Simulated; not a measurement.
Zinc-blende ZnO (metastable phase), treated with PBE0 (PAW).

Run with plane-wave cutoff 460 eV, 8×8×8 k mesh, Fermi–Dirac smearing 0.01 eV, scalar-relativistic PAW data made under PBE.

Properties against volume:

```csv
V (Å³/atom),P (GPa),direct gap at Γ (eV)
11.296,8.71,3.184
11.594,4.21,3.125
11.891,0.26,3.067
12.061,-1.78,3.034
12.485,-6.22,2.951
```

A straight line through the gaps at Γ against ln V gives a volume deformation potential dE_g(Γ)/d ln V of -2.3 eV: the gap at Γ widens under compression.

Measured, for comparison: band gap 3.27 eV (temperature not stated, no zero-point or thermal correction, thin film (phase not grown in bulk); the source names no primary; as tabulated in Aras and Kılıç (2014), arXiv:1312.4272).

Note: the relaxation could not lower the start's symmetry, so the cell can be a saddle point above a distorted one.

The program is a code for electronic structure.
